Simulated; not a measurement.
Total g(r) from a molecular-dynamics run [in the run: mean pressure -0.9 GPa against a target of 0; under uneven stress (diagonal components 1.3 GPa apart); 2×2×2 k-points, which a denser mesh shifts by 0.1 GPa in pressure and 0.05 eV/Å in forces]. All values below come from PBE (plane waves, PAW).

| r (Å) | g(r) |
|---|---|
| 1.02 | 0.00 |
| 1.14 | 0.00 |
| 1.26 | 0.00 |
| 1.38 | 0.00 |
| 1.50 | 0.00 |
| 1.62 | 0.00 |
| 1.74 | 0.00 |
| 1.86 | 0.00 |
| 1.98 | 0.00 |
| 2.10 | 0.00 |
| 2.22 | 0.01 |
| 2.34 | 0.20 |
| 2.46 | 1.75 |
| 2.58 | 4.24 |
| 2.70 | 4.14 |
| 2.82 | 2.14 |
| 2.94 | 0.74 |
| 3.06 | 0.52 |
| 3.18 | 0.98 |
| 3.30 | 1.08 |
| 3.42 | 0.65 |
| 3.54 | 0.21 |
| 3.66 | 0.06 |
| 3.78 | 0.04 |
| 3.90 | 0.18 |

### Question
Which system gave this curve?
A. GaP (zinc blende), crystal, 872 K
B. SnGe15, liquid, 1500 K
C. GaN (wurtzite), crystal, 973 K
D. WSi2 (C11b type), crystal, 1266 K

### Answer
D, WSi2 (C11b type), crystal, 1266 K
